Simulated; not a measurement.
## Unnamed-code run on W2C (P-3m1, 3 atoms in the cell): self-consistent single point

Method: revPBE, default PAW files made with PBE (plane waves; the unnamed code).

This input was run:

Unnamed-code input:
```yaml
crystal:
  lattice:
    - [3.062375, 0.000000, 0.000000]
    - [-1.531187, 2.652094, 0.000000]
    - [0.000000, 0.000000, 4.666734]
  atoms:
    - { symbol: W, position_ang: [-0.000001, 1.768064, 3.482924] }
    - { symbol: W, position_ang: [1.531189, 0.884030, 1.183810] }
    - { symbol: C, position_ang: [0.000000, 0.000000, 0.000000] }
basis:
  ecutwfc: 420.0 eV
kpoints:
  mp_grid: { grid: [16, 16, 9] }
hamiltonian:
  xc: revpbe
  pseudopotentials: { kind: paw }
scf:
  occupations: { method: gaussian, width: 0.272 eV }
output:
  forces: true
  eigenvalues: true
  stress: true
```

Output, abridged:

```
WARN the atoms were moved onto the symmetric positions of the space group found under crystal.symmetry.tolerance 1.0e-5 (fractional …
WARN dft: RAYON_NUM_THREADS=1 ignored (pool sized by the plan → 1); use --threads N
Pseudopotentials: kind: paw
Pseudopotential: W, paw, valence charge 14
Pseudopotential: C, paw, valence charge 4
Crystal: 3 atoms, lattice volume = 37.902 Å³
Basis set: ecut = 420 eV, 735 PW (Γ), exchange–correlation on 48×48×64 points (8 copies of the dense FFT grid, shifted against one another)
Bands: 20, of which v1, the nominal top of the filled ones, is band 16 counted from 1 (15 counted from 0)
Symmetry: 12 space group operations
Space group: P-3m1 (ITA 164), of the structure as read, at distance tolerance 3.4e-5 Å
k-points: 234 of 2304
PAW frozen core: W, regenerated for the run's functional, and the local potential with it
PAW frozen core: C, regenerated for the run's functional, and the local potential with it
Initial density: superposition of atomic densities (neutral atoms: chi_scale 0, normalization atom), corrected by the library's trained network
Initial wavefunctions: pseudopotential atomic-orbital guess
Eigensolver: davidson
Functional: x = revpbe(κ = 1.245, μ = 0.2195149727645171), c = pbe(β = 0.06672455060314922)
SCF iter   1: F=—  HF=-21039.509020 eV  |F-HF|=—  |Δ(HF+E_count)|=         —  Δρ=6.43e-3  dr2=9.32e-3  ethr=1.77e-3  ⟨swp⟩=5.1  Hψ=45602  notcnv=0
all-band conjugate gradients solve this SCF's bands
automatic band count: the SCF goes on with 24 bands, as 20 were too few: the levels above may hold too much charge
preconditioner: auto → none
SCF iter   2: F=—  HF=-21039.508969 eV  |F-HF|=—  |Δ(HF+E_count)|=   5.06e-5  Δρ=3.72e-3  dr2=3.16e-3  ethr=2.91e-5  ⟨swp⟩=1.1  Hψ=7537  notcnv=0
SCF iter   3: F=—  HF=-21039.509023 eV  |F-HF|=—  |Δ(HF+E_count)|=   5.34e-5  Δρ=3.67e-4  dr2=1.42e-4  ethr=9.86e-6  ⟨swp⟩=2.0  Hψ=7104  notcnv=0
SCF iter   4: F=—  HF=-21039.508994 eV  |F-HF|=—  |Δ(HF+E_count)|=   2.85e-5  Δρ=1.63e-4  dr2=1.09e-5  ethr=4.45e-7  ⟨swp⟩=2.1  Hψ=7416  notcnv=0
SCF iter   5: F=—  HF=-21039.508977 eV  |F-HF|=—  |Δ(HF+E_count)|=   1.69e-5  Δρ=3.73e-5  dr2=1.53e-7  ethr=3.41e-8  ⟨swp⟩=2.0  Hψ=7023  notcnv=0
SCF iter   6: F=-21039.508977 eV  HF=-21039.508977 eV  |F-HF|=2.25e-9  |Δ(HF+E_count)|=   2.59e-7  Δρ=4.94e-6  dr2=3.82e-9  ethr=3.13e-10  ⟨swp⟩=8.3  Hψ=22749  notcnv=0
SCF 1 converged in 6 iterations: F = -21039.508977 eV  dr2 = 3.82e-9
SCF converged after 6 iterations
Free energy (F): -21039.508977 eV
Harris-Foulkes:  -21039.508977 eV  (|F-HF|=2.25e-9)
Internal energy: -21039.455011 eV  (E = F + TS)
E sigma→0 (E₀):  -21039.481994 eV
Entropy (-TS):   -0.053967 eV (-17.989 meV/atom)
Fermi energy:    21.576816 eV
--- Per-component energies (eV) ---
  E_band       = -164.371456
  E_kinetic    = 992.045797
  E_local      = -1350.618105  (includes V_loc(G=0)·N_el)
  E_nonlocal   = 25.207410
  E_hartree    = 481.271135
  E_xc         = -583.606519
  E_vxc        = -538.554745  (∫ρ·V_xc dr)
  E_paw        = -17242.452897  (= ΣΔE_a)
  E_vpaw       = -254.994312  (= ΣTr[D̂ρ^β])
  E_aug_tail   = -0.000125  (compensation charges beyond the density's cutoff)
  E_ewald      = -3361.265033
  E_core_change = -0.036674  (= ΣΔE_core)
  E_smearing   = -0.053967  (= −TS)
  E_closure    = 0.000000  (closes the sum)
  Σ components = -21039.508977   (vs F -21039.508977, Δ=0.00e0)
--- Forces (eV/Å), atoms counted from 1 ---
  atom   1  W     -0.00000000     0.00000000    -0.07315230
  atom   2  W      0.00000000    -0.00000000     0.07315230
  atom   3  C      0.00000000     0.00000000     0.00000000
  max |Σ_I F_I| component: 7.40e-17 eV/Å
--- Stress (GPa, compression-positive) ---
        3.177734       0.000000      -0.000000
        0.000000       3.177734      -0.000000
       -0.000000      -0.000000       4.134823
  P = ⅓ Tr σ = 3.4968 GPa (34.968 kbar)
  The stress holds the Pulay correction. Without it, at fixed plane waves, as pw.x and ABINIT print it: P = 3.2985 GPa
--- Band table (eV; the first three rows and the last of 234) ---
  k-point 0: bands = ["-53.1779", "-53.0994", "-17.8907", "-17.2816", "-17.2816", "-17.1441", "-17.1441", "-16.9807", "6.9032", "13.1279", "16.1243", "16.1243", "17.5841", "20.1018", "20.2211", "20.2211", "20.5067", "20.5067", "22.1488", "22.1488", [...]
  k-point 1: bands = ["-53.1756", "-53.1018", "-17.8650", "-17.2775", "-17.2775", "-17.1482", "-17.1482", "-17.0099", "6.9630", "13.0504", "16.0801", "16.0801", "17.6183", "19.9500", "20.0763", "20.0763", "20.6486", "20.6486", "22.3825", "22.3825", [...]
  k-point 2: bands = ["-53.1688", "-53.1086", "-17.7903", "-17.2659", "-17.2659", "-17.1600", "-17.1600", "-17.0933", "7.1220", "12.8419", "15.9771", "15.9771", "17.7365", "19.6081", "19.7454", "19.7454", "21.1257", "21.1257", "22.8502", "22.8502", [...]
  k-point 233: bands = ["-53.1069", "-53.1058", "-17.7430", "-17.7370", "-17.5879", "-17.5295", "-17.1595", "-17.1498", "8.9171", "14.0826", "14.2875", "15.8276", "18.4577", "18.7390", "18.7936", "21.1075", "21.9138", "22.5395", "24.6997", [...]
```

The run converged in 6 iterations.

The starting cell comes from a database of computed structures (which also holds hypothetical and non-ambient phases and stackings), without a prior relaxation at this level. Its lattice was rescaled by a random factor within 2.5 % of one. Spin-orbit coupling is off. Spin polarisation is off. With a pressure of about 3 GPa the cell is away from its equilibrium volume at this level. The unnamed code's pressure includes its estimate of the finite-basis (Pulay) stress.
